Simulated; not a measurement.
**What pressure 0.3 GPa does to CaCl2**

Base system: CaCl₂ (space group Pnnm, No. 58; a = 6.197 Å, b = 6.420 Å, c = 4.125 Å).

Perturbation: a hydrostatic pressure of 0.3 GPa.

Method: PBEsol (PAW, without spin-orbit coupling). k-mesh 6×5×8 (Γ-centred); smearing 0.05 eV (Fermi–Dirac).

| quantity | base | changed | shift |
|---|---|---|---|
| volume per atom | 27.35 Å³ | 26.97 Å³ | -0.38 Å³ |
| density | 2.25 g/cm³ | 2.28 g/cm³ | +0.03 g/cm³ |
| shortest interatomic distance | 2.717 Å | 2.712 Å | -0.005 Å |
| band gap | 5.36 eV | 5.39 eV | +0.035 eV |
| smallest direct gap | 5.36 eV | 5.41 eV | +0.05 eV |
| width of the top valence band | 0.54 eV | 0.48 eV | -0.06 eV |
| electron mass | – | 1.2 mₑ along a, 1.1 mₑ along b, 0.62 mₑ along c (at Γ) | – |

Load acts through the strain it causes; cell and atoms are relaxed under it. Masses are band curvatures over ±0.01 Å⁻¹ around the edge. No phonon test of stability was made.
